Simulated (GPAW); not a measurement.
```
CELL_PARAMETERS angstrom
      3.80632     0.00000     0.00000
      1.90316     3.29637     0.00000
      0.00000     0.00000    34.66179
ATOMIC_POSITIONS crystal
  Ce 0.00000 0.00000 0.45517
  Ce 0.33333 0.33333 0.54483
  O  0.66667 0.66667 0.43275
  O  0.33333 0.33333 0.47758
  O  0.00000 0.00000 0.52241
  O  0.66667 0.66667 0.56725
```

Method of the run: PBE, GPAW PAW datasets PBE (gpaw-data 1.0.1) (plane waves; GPAW).

The set-up and first iterations of a GPAW log for a (111) slab of CeO2 (cut from a parent of space group no. 225; 6 atoms in the cell):

```
Input parameters:
  convergence: {bands: -4,
                density: 1e-05}
  kpts: [3 3 1]
  maxiter: 120
  mode: {ecut: 950,
         name: pw}
  nbands: -6
  occupations: {name: fermi-dirac,
                width: 0.01}
  symmetry: {symmorphic: False,
             tolerance: 0.0005}
  xc: PBE

species:
  Ce:
    name: Cerium
    Z: 58.0
    valence: 12
    core: 46
    charge: 0.0
    file: Ce.PBE.gz

    # Using partial waves for Ce as LCAO basis

  O:
    name: Oxygen
    Z: 8.0
    valence: 6
    core: 2
    charge: 0.0
    file: O.PBE.gz

    # Using partial waves for O as LCAO basis

Reference energy: -490372.054534  # eV

Spin-paired calculation

Convergence criteria:
 Maximum [total energy] change in last 3 cyles: 0.0005 eV / valence electron
 Maximum integral of absolute [dens]ity change: 1e-05 electrons / valence electron
 Maximum integral of absolute [eigenst]ate change: 4e-08 eV^2 / valence electron
   [... lines left out ...]
  Backend: pulay
  Linear mixing parameter: 0.05
  old densities: 5
  Damping of long wavelength oscillations: 50

Hamiltonian:
  XC and Coulomb potentials evaluated on a 60*60*500 grid
  External potential:
    NoExternalPotential

XC parameters: PBE with 2 nearest neighbor stencil

Number of atoms: 6
Number of atomic orbitals: 56
Number of bands in calculation: 30
Number of valence electrons: 48
Bands to converge: 26

Density initialized from atomic densities
  30 bands from LCAO basis set

Atomic positions and initial magnetic moments

Positions:
   0 Ce     0.000000    0.000000   15.776905    ( 0.0000,  0.0000,  0.0000)
   1 Ce     1.903158    1.098789   18.884785    ( 0.0000,  0.0000,  0.0000)
   2 O      3.806322    2.197581   14.999995    ( 0.0000,  0.0000,  0.0000)
   3 O      1.903158    1.098789   16.553884    ( 0.0000,  0.0000,  0.0000)
   4 O      0.000000    0.000000   18.107772    ( 0.0000,  0.0000,  0.0000)
   5 O      3.806322    2.197581   19.661799    ( 0.0000,  0.0000,  0.0000)

Unit cell:
           periodic     x           y           z      points  spacing
  1. axis:    yes    3.806320    0.000000    0.000000    30     0.1099
  2. axis:    yes    1.903160    3.296370    0.000000    30     0.1099
  3. axis:    yes    0.000000    0.000000   34.661794   250     0.1386

  Lengths:   3.806320   3.806320  34.661794
  Angles:   90.000000  90.000000  60.000001

Effective grid spacing dv^(1/3) = 0.1246
     iter     time        total  log10-change:
                         energy   eigst   dens
iter:   1 --:--:--   -63.066547   +0.74
iter:   2 --:--:--   -59.176162   -0.20  -0.87
iter:   3 --:--:--   -53.251266   +0.99  -0.92
iter:   4 --:--:--   -52.930175   +0.02  -0.96
iter:   5 --:--:--   -59.493288   +0.15  -1.21
```

**Question.** How does the run end?

**Answer.** The run ended unconverged after 120 iterations. It gives no final result for the task that was set. The log goes on:

```
   [... 32 lines left out ...]
iter:  38 --:--:--   -52.024792   -2.33  -1.91
iter:  39 --:--:--   -52.082183   -2.23  -1.91
iter:  40 --:--:--   -51.847809   -0.92  -1.91
   [... lines left out ...]
iter: 119 --:--:--   -51.862137c  -4.89  -6.74c
iter: 120 --:--:--   -51.862137c  -4.93  -6.78c

Did not converge!

Here are some tips:

1) Make sure the geometry and spin-state is physically sound.
2) Use less aggressive density mixing.
3) Solve the eigenvalue problem more accurately at each scf-step.
4) Use a smoother distribution function for the occupation numbers.
5) Try adding more empty states.
6) Use enough k-points.
7) Don't let your structure optimization algorithm take too large steps.
8) Solve the Poisson equation more accurately.
9) Better initial guess for the wave functions.

See details here:

    https://gpaw.readthedocs.io/documentation/convergence.html
Traceback (most recent call last):
   [... frames left out ...]
gpaw.KohnShamConvergenceError: Did not converge!  See text output for help.
```

The starting cell has typed, rounded lattice constants, without a prior relaxation at this level. The slab is cut from that crystal, and its faces are unrelaxed. Its lattice was rescaled by up to half a per cent. Spin-orbit coupling is off.

The run was DFT PBE, plane waves, GPAW PAW datasets PBE (gpaw-data 1.0.1). Main settings of its input:

mode: pw
ecut: 950 eV
xc: PBE
kpts: 3 3 1
mesh shift (steps): 0 0 0
occupations.name: fermi-dirac
occupations.width: 0.01 eV
nbands: -6
convergence.density: 1e-05 e/electron
convergence.bands: -4
symmetry.symmorphic: false
symmetry.tolerance: 0.0005
